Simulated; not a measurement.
# A computed series for SrTiO3: response to strain

The parent structure is SrTiO3 in the cubic perovskite structure (space group Pm-3m, No. 221; a = 3.936 Å). Axes: x, y, z lie along the cube axes.

Strains are applied to the cell and any free atomic positions relax; under biaxial strain the out-of-plane vector relaxes too.

Level of theory: PBE, scalar-relativistic without spin-orbit coupling.

Candidates:
(a) biaxial strain +1.00 %, plane normal [111], relaxed out of plane
(b) biaxial strain +0.50 %, plane normal [111], relaxed out of plane
(c) biaxial strain +1.50 %, plane normal [111], relaxed out of plane
(d) biaxial strain +2.50 %, plane normal [111], relaxed out of plane

**Question.** Order them by out-of-plane strain, lowest first.

**Answer.** (d) biaxial strain +2.50 %, plane normal [111], relaxed out of plane (-1.43 %), (c) biaxial strain +1.50 %, plane normal [111], relaxed out of plane (-0.88 %), (a) biaxial strain +1.00 %, plane normal [111], relaxed out of plane (-0.59 %), (b) biaxial strain +0.50 %, plane normal [111], relaxed out of plane (-0.30 %)

Whether these cells are dynamically stable was not tested. All final runs are without spin polarisation. Many cubic perovskites are stable only at high temperature; tilts and polar distortions were not tested.
